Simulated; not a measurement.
**Defect calculation: Sb_Al in spinel MgAl2O4**

Level of theory: PBE, PAW (plane waves to 420 eV). Cell: 56 sites, 1×1×1; final energies on a 2×2×2 Γ-centred mesh. Site at the start: the Al site. Only this one small cell was run, so the distortions may differ in larger cells. Spin–orbit coupling is left out. Each state is the lowest found from its start.

```csv
charge,moment (μB),point group,largest move off a lattice site (Å)
+2,not spin-polarised,D3d,0.11
+1,1.0,D3d,0.19
0,not spin-polarised,D3d,0.31
−1,1.0,C2h,0.54
```

Point groups are those of the whole cell at tolerances of 0.03 and 0.1 Å ("near" where only the looser one holds); none is given for unsettled states.

All states together cost very roughly 40 core-minutes.
